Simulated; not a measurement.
**Response to strain in Al2Cu**

The reference is Al2Cu (space group I4/mcm, No. 140).

```xyz
6
Lattice="-3.0298 3.0298 2.4373 3.0298 -3.0298 2.4373 3.0298 3.0298 -2.4373" Properties=species:S:1:pos:R:3 pbc="T T T"
Al     0.9591     3.9889     0.0000
Al     0.9591     2.0707     2.4373
Al     2.0707     0.9591     0.0000
Al     2.0707    -0.9591     2.4373
Cu     0.0000     0.0000     1.2186
Cu     0.0000     0.0000     3.6559
```

Cartesian axes are those of the cell as printed.

Strains are applied to the cell and any free atomic positions relax; under biaxial strain the out-of-plane vector relaxes too; under stress the whole cell relaxes.

The values are results of plane-wave PAW DFT at the PBE level (unnamed code 420 eV), scalar-relativistic without spin-orbit coupling, not measurements.

Notes on the quantities. energy relative to the base: free energy F; pressure: mean of the normal stresses, compression positive.

```csv
change,space group,energy relative to the base,volume per atom,pressure
base,I4/mcm (No. 140),0 meV/atom,14.92 Å³,0.0 GPa
"biaxial strain +0.92 %, plane normal [001], relaxed out of plane",I4/mcm (No. 140),+1.6 meV/atom,15.08 Å³,-1.1 GPa
"biaxial strain +0.96 %, plane normal [001], relaxed out of plane",I4/mcm (No. 140),+1.7 meV/atom,15.08 Å³,-1.1 GPa
"biaxial strain +4.52 %, plane normal [001], relaxed out of plane",I4/mcm (No. 140),+35 meV/atom,15.94 Å³,(withheld)
isotropic strain −3.49 %,I4/mcm (No. 140),+58 meV/atom,13.41 Å³,13.5 GPa
isotropic strain +4.43 %,I4/mcm (No. 140),+70 meV/atom,16.99 Å³,-9.6 GPa
isotropic strain +5.84 %,I4/mcm (No. 140),+116 meV/atom,17.68 Å³,-11.4 GPa
uniaxial strain ε_yy = −3.63 %,Ibam (No. 72),(withheld),14.37 Å³,(withheld)
"uniaxial stress, 1 GPa tension along x",Ibam (No. 72),+0.4 meV/atom,14.96 Å³,–
tensor shear ε_xy = −2.75 %,Fmmm (No. 69),+5.9 meV/atom,14.90 Å³,0.2 GPa
```

Complete the table.


- biaxial strain +4.52 %, plane normal [001], relaxed out of plane, pressure: -5.5 GPa
- uniaxial strain ε_yy = −3.63 %, energy relative to the base: +11 meV/atom
- uniaxial strain ε_yy = −3.63 %, pressure: 4.1 GPa

A biaxial case was relaxed in a doubled cell and then solved in the primitive one. Without a gap, meshes like the base's 12×12×12 leave anisotropic stresses uncertain by several tenths of a GPa, and small strain energies with them. Beyond what the load breaks, stability against distortions was not tested. The final runs are not spin-polarised.
